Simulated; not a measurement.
Consider this model of molten Sn16Ta8O36. The frame is taken from the liquid, at a set temperature of 1700 K (mean kinetic temperature of the stretch 1650 K), run with the CHGNet potential and a short-range wall. O atoms were pushed apart under 1.9 Å during the dynamics, to hinder bonds among them. The volume is set by the preparation, not predicted. It is a model cell: composition and starting density were chosen by hand, and all elements were melted together. The stretch lasted under a few ps.

```yaml
crystal:
  lattice:
    - [9.81001, 0.00000, 0.00000]
    - [0.00000, 9.81001, 0.00000]
    - [0.00000, 0.00000, 9.81001]
  atoms:
    - { symbol: Sn, position: [0.09305, 0.99128, 0.23693] }
    - { symbol: Sn, position: [0.03951, 0.76804, 0.85662] }
    - { symbol: Sn, position: [0.46753, 0.33720, 0.38934] }
    - { symbol: Sn, position: [0.79887, 0.21582, 0.33451] }
    - { symbol: Sn, position: [0.18671, 0.60124, 0.16153] }
    - { symbol: Sn, position: [0.72726, 0.55881, 0.44662] }
    - { symbol: Sn, position: [0.31142, 0.70685, 0.48630] }
    - { symbol: Sn, position: [0.37957, 0.53891, 0.68873] }
    - { symbol: Sn, position: [0.75851, 0.07457, 0.90249] }
    - { symbol: Sn, position: [0.37316, 0.84860, 0.15241] }
    - { symbol: Sn, position: [0.57918, 0.28406, 0.71152] }
    - { symbol: Sn, position: [0.43312, 0.89661, 0.77620] }
    - { symbol: Sn, position: [0.71346, 0.70892, 0.78796] }
    - { symbol: Sn, position: [0.14264, 0.39909, 0.47570] }
    - { symbol: Sn, position: [0.02164, 0.75528, 0.51749] }
    - { symbol: Sn, position: [0.47736, 0.20877, 0.09307] }
    - { symbol: Ta, position: [0.05529, 0.27271, 0.05818] }
    - { symbol: Ta, position: [0.81853, 0.52345, 0.07245] }
    - { symbol: Ta, position: [0.94545, 0.32911, 0.71037] }
    - { symbol: Ta, position: [0.18712, 0.11273, 0.83946] }
    - { symbol: Ta, position: [0.95756, 0.02419, 0.58376] }
    - { symbol: Ta, position: [0.74191, 0.85450, 0.16436] }
    - { symbol: Ta, position: [0.44839, 0.57815, 0.03299] }
    - { symbol: Ta, position: [0.61957, 0.93129, 0.48873] }
    - { symbol: O, position: [0.50997, 0.70961, 0.84851] }
    - { symbol: O, position: [0.09540, 0.95980, 0.45970] }
    - { symbol: O, position: [0.27267, 0.66716, 0.97289] }
    - { symbol: O, position: [0.06213, 0.45690, 0.12795] }
    - { symbol: O, position: [0.82351, 0.93919, 0.46461] }
    - { symbol: O, position: [0.91711, 0.24237, 0.52022] }
    - { symbol: O, position: [0.84065, 0.68890, 0.19736] }
    - { symbol: O, position: [0.56098, 0.09170, 0.43817] }
    - { symbol: O, position: [0.89557, 0.97708, 0.19546] }
    - { symbol: O, position: [0.83965, 0.15294, 0.71498] }
    - { symbol: O, position: [0.11704, 0.46821, 0.67592] }
    - { symbol: O, position: [0.88009, 0.31212, 0.02469] }
    - { symbol: O, position: [0.78478, 0.40653, 0.76917] }
    - { symbol: O, position: [0.62879, 0.83783, 0.31661] }
    - { symbol: O, position: [0.92330, 0.57603, 0.92186] }
    - { symbol: O, position: [0.05542, 0.06188, 0.00342] }
    - { symbol: O, position: [0.44280, 0.54037, 0.43603] }
    - { symbol: O, position: [0.77279, 0.82306, 0.97268] }
    - { symbol: O, position: [0.41742, 0.34939, 0.59066] }
    - { symbol: O, position: [0.09283, 0.14763, 0.64822] }
    - { symbol: O, position: [0.80988, 0.44298, 0.26851] }
    - { symbol: O, position: [0.27178, 0.25609, 0.98888] }
    - { symbol: O, position: [0.37791, 0.41995, 0.14896] }
    - { symbol: O, position: [0.91531, 0.85672, 0.69363] }
    - { symbol: O, position: [0.06720, 0.27890, 0.85038] }
    - { symbol: O, position: [0.66398, 0.36412, 0.46779] }
    - { symbol: O, position: [0.58000, 0.98331, 0.09575] }
    - { symbol: O, position: [0.54209, 0.69648, 0.13324] }
    - { symbol: O, position: [0.50516, 0.78143, 0.54634] }
    - { symbol: O, position: [0.18761, 0.72726, 0.66470] }
    - { symbol: O, position: [0.42587, 0.46853, 0.86011] }
    - { symbol: O, position: [0.63201, 0.98502, 0.67482] }
    - { symbol: O, position: [0.20770, 0.91360, 0.83873] }
    - { symbol: O, position: [0.64405, 0.46629, 0.99789] }
    - { symbol: O, position: [0.36818, 0.11383, 0.80142] }
    - { symbol: O, position: [0.02889, 0.21687, 0.25640] }
```

Level of theory: PBE, scalar-relativistic without spin-orbit coupling (plane waves to 420 eV, PAW). Sampling: the zone centre alone; Fermi-Dirac width 0.1 eV; no spin polarisation.

What static pressure (without the ions' kinetic part) does the frame have on this sampling and cutoff?

6.19 GPa

Give the DFT forces beside those of the CHGNet potential, and the mean absolute difference of the components.


| atom | Fx | Fy | Fz | Fx CHGNet | Fy CHGNet | Fz CHGNet |
|---|---|---|---|---|---|---|
| Sn1 | 0.26 | 1.06 | -0.96 | 0.82 | 0.92 | -0.59 |
| Sn2 | 1.86 | -0.06 | 1.03 | 1.18 | 0.13 | 0.40 |
| Sn3 | -0.42 | -0.34 | -0.88 | -0.35 | 0.07 | -0.54 |
| Sn4 | -0.05 | 1.42 | -0.93 | 0.42 | 1.39 | -0.49 |
| Sn5 | 0.18 | 1.12 | 1.36 | 1.26 | 1.59 | 1.35 |
| Sn6 | 0.04 | 0.42 | -1.17 | 0.04 | -0.18 | -1.01 |
| Sn7 | 1.55 | 0.77 | -2.08 | 0.89 | 0.53 | -1.52 |
| Sn8 | -1.26 | 0.66 | -0.39 | -1.02 | 0.45 | -1.61 |
| Sn9 | -0.37 | -0.12 | 0.21 | -0.21 | -0.21 | -0.14 |
| Sn10 | 1.33 | 1.49 | 0.30 | 0.81 | 1.22 | 0.01 |
| Sn11 | 0.18 | -0.78 | 0.80 | 0.14 | -0.08 | 0.53 |
| Sn12 | -0.50 | 0.33 | -0.51 | -0.31 | 0.59 | -0.41 |
| Sn13 | 0.20 | -0.46 | 0.12 | 0.24 | -0.74 | 0.36 |
| Sn14 | 0.23 | -0.34 | -0.34 | -0.24 | 0.02 | 0.12 |
| Sn15 | 0.09 | -2.75 | -0.60 | 0.08 | -1.57 | -0.24 |
| Sn16 | -0.66 | 0.69 | -0.71 | -1.32 | 0.76 | -0.69 |
| Ta17 | 2.13 | -1.31 | 2.64 | 2.67 | -1.55 | 2.77 |
| Ta18 | -0.02 | -2.40 | 1.01 | -0.42 | -2.20 | 0.73 |
| Ta19 | -0.86 | 0.53 | -1.02 | -0.48 | 1.20 | -2.17 |
| Ta20 | 0.88 | -1.13 | 0.36 | 0.04 | -0.88 | 0.85 |
| Ta21 | -2.39 | 1.85 | 0.82 | -1.86 | 1.17 | 0.56 |
| Ta22 | 1.16 | 1.87 | -0.82 | 0.70 | 1.81 | -0.90 |
| Ta23 | -0.56 | -5.76 | -4.60 | -1.83 | -5.34 | -3.94 |
| Ta24 | 1.35 | -0.88 | 1.14 | 1.96 | -1.10 | 0.98 |
| O25 | 0.53 | -0.53 | 1.08 | 0.22 | 0.01 | 0.74 |
| O26 | -0.53 | -0.22 | 0.81 | 0.26 | -0.14 | 0.03 |
| O27 | 1.27 | -0.59 | 1.33 | 0.16 | -0.89 | 1.27 |
| O28 | -0.89 | -0.53 | -0.54 | -1.01 | -0.65 | -0.82 |
| O29 | -0.04 | 1.03 | 0.16 | -1.01 | 0.48 | -0.22 |
| O30 | 1.00 | 1.38 | -1.32 | 0.42 | 0.68 | -1.07 |
| O31 | -0.45 | -0.94 | -1.03 | -0.28 | -0.70 | -0.82 |
| O32 | -1.42 | 2.07 | -1.01 | -1.85 | 2.68 | -1.38 |
| O33 | -2.84 | -1.67 | -0.04 | -2.83 | -1.40 | -0.08 |
| O34 | 0.64 | -1.65 | 1.39 | 0.38 | -1.69 | 1.45 |
| O35 | -2.11 | -1.72 | -1.49 | -1.40 | -1.79 | -0.98 |
| O36 | -2.83 | 0.67 | -0.06 | -3.03 | 0.62 | -0.36 |
| O37 | 0.93 | 0.16 | -1.63 | 0.77 | -0.01 | -1.33 |
| O38 | -0.50 | -0.54 | 0.18 | -0.22 | -0.76 | 0.31 |
| O39 | -1.02 | -0.29 | 0.73 | -0.36 | 0.22 | 0.59 |
| O40 | 0.57 | 1.87 | -0.29 | 0.90 | 1.72 | -0.57 |
| O41 | 0.61 | 1.04 | -1.24 | 0.08 | 1.02 | -0.80 |
| O42 | -0.52 | 0.08 | -1.64 | -0.25 | 0.05 | -1.57 |
| O43 | -0.77 | -1.40 | 1.55 | -0.95 | -0.99 | 1.39 |
| O44 | 2.75 | -0.20 | 1.93 | 2.95 | 0.17 | 2.33 |
| O45 | -0.10 | 0.20 | -0.60 | -0.09 | -0.01 | -0.74 |
| O46 | -2.21 | -1.99 | 0.76 | -2.22 | -2.24 | 0.14 |
| O47 | 0.73 | 3.49 | -0.63 | 0.84 | 2.78 | -0.37 |
| O48 | 1.19 | 1.75 | -0.62 | 0.99 | 0.75 | 0.02 |
| O49 | -0.55 | 0.74 | 0.95 | -0.24 | 0.69 | 1.37 |
| O50 | -0.48 | -1.28 | 1.00 | -0.11 | -0.92 | 0.90 |
| O51 | -0.27 | -0.60 | 0.09 | 0.09 | -0.65 | 0.19 |
| O52 | 1.65 | 1.63 | 1.27 | 2.24 | 2.46 | 1.67 |
| O53 | -1.11 | 0.38 | 0.61 | -1.25 | -0.11 | 0.72 |
| O54 | -1.68 | 0.67 | -0.21 | -0.68 | 0.44 | -0.59 |
| O55 | 0.85 | -2.23 | 1.61 | 0.87 | -2.06 | 1.83 |
| O56 | 0.36 | -0.42 | 2.42 | -0.03 | -0.25 | 2.68 |
| O57 | -0.23 | 1.90 | 0.12 | -0.15 | 1.23 | 0.03 |
| O58 | 0.76 | 2.25 | 1.64 | 0.85 | 1.74 | 1.87 |
| O59 | 1.27 | 0.67 | -0.75 | 1.98 | 0.32 | -1.04 |
| O60 | 1.10 | -1.07 | -1.30 | 0.77 | -0.80 | -1.22 |
(forces in eV/Å)
Mean absolute difference 0.349 eV/Å against an r.m.s. DFT component of 1.30 eV/Å.
